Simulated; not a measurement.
# W on the (0001) surface of wurtzite GaN (2x2 with 3 H on 4 top atoms; a constructed slab, bottom: 3 H on 4 bottom sites), one in a cell of 36 Å², started at the site 'bridge H-H (span 3.2 Å)'

Host crystal: wurtzite GaN, with a band gap (PBE, scalar-relativistic without spin-orbit coupling).

Computed with PBE (plane waves to 420 eV, PAW).

Set-up: 47 atoms, 13.8 Å thick at the start with caps and adatoms under the adsorbate (thin: gaps and levels are the slab's own); mesh 4x4x1; 0.01 eV smearing; dipole correction on; 23 atoms held, the rest relaxed; no symmetry held; spin-polarised, ending with about 3.8 μB a cell, a value that depends on the mesh; orders that need a larger cell were not tried, no spin-orbit, no U, no dispersion correction. The slab shows no gap over 0.04 eV on its mesh. At the end it is bonded to 3 Ga + 2 H. In PBE this state lies 0.60 eV over the lowest of the starts that converged ('hollow H-H-H', where the adsorbate took 3 H from the surface, giving H3W).

The energy of the end state, in which the adsorbate took H from the surface, giving HW, against an atom of bcc W is 554 kJ/mol. The change of the step from the bottom to the top vacuum level, against the clean slab is -0.53 eV and the energy released by relaxation comes out as 1.74 eV. The height of the binding atom over the mean of the host atoms within 0.3 Å of the top one comes out as 0.509 Å and the largest move of a host atom is 2.11 Å. The caution comes out as the clean host was not checked against rearrangement in a larger or rattled cell. The caution comes out as the host itself rearranges in this cell, so the energy holds part of a reconstruction and the note is in the relaxation the adsorbate left its starting site by 0.9 Å.

A negative adsorption energy means that the adsorbate is more stable on the surface than in its reference.
